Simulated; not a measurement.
## H2 on monolayer 1H WS2, one in a 3x3 cell, started at the site 'top S'

Host crystal: monolayer 1H WS2, with a band gap (PBE, scalar-relativistic without spin-orbit coupling).

Level of theory: PBE with D3(BJ) dispersion (plane waves to 420 eV, PAW).

Slab: 29 atoms; k 2x2x1, smearing 0.01 eV, dipole-corrected; 1 atoms held, the rest relaxed; held to the start's symmetry, so lower structures may exist; no spin, no spin-orbit, no U. At the end no host atom lies within bonding distance. In D3-corrected PBE it is, or lies within 0.03 eV of, the lowest of the starts that converged.

| Property | Result |
|---|---|
| adsorption energy against H2(g) | -0.045 eV |
| change of the step from the bottom to the top vacuum level, against the clean slab | -0.006 eV |
| energy released by relaxation | 0.93 eV |
| height of the binding atom over the mean of the host atoms within 0.3 Å of the top one | 3.431 Å |
| nearest host atoms of the binding atom | S at 3.45 Å, S at 4.44 Å, S at 4.49 Å |
| largest move of a host atom | 0.01 Å |
| cost | around 5 core-minutes (rough) |

A negative adsorption energy means that the adsorbate is more stable on the surface than in its reference.
